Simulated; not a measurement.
A free linear chain of Pd atoms, stretched and compressed along its axis from its relaxed period of 4.888 Å, atoms relaxed at each length.

The numbers are results of PBE (plane waves to 420 eV, PAW), not measurements. Mesh 1×1×60. Collinear spin, started with parallel moments. They remain at 0.0 % and above (1.4 to 1.5 μB a period of two atoms) but vanish at -1.5 and -3.0 %, so the curve joins a ferromagnetic and a non-magnetic state. One-dimensional cell, images about 11 Å apart. A hypothetical model. Only distortions within the start's symmetry and period were free. Pairing along the axis, which can open a gap, is among the distortions not tried. Fermi–Dirac width 0.02 eV. Buckling under compression is shut out by symmetry and the short period. Energies are free energies at a Fermi–Dirac width of 0.02 eV, from the unstrained cell.

```json
[
 {"strain (%)": "-3.0", "energy (meV a period)": "+12", "axial force (nN)": "-0.53"},
 {"strain (%)": "-1.5", "energy (meV a period)": "-1", "axial force (nN)": "-0.03"},
 {"strain (%)": "0.0", "energy (meV a period)": "0", "axial force (nN)": "0.00"},
 {"strain (%)": "+1.5", "energy (meV a period)": "+8", "axial force (nN)": "+0.36"},
 {"strain (%)": "+3.0", "energy (meV a period)": "+32", "axial force (nN)": "+0.69"}
]
```
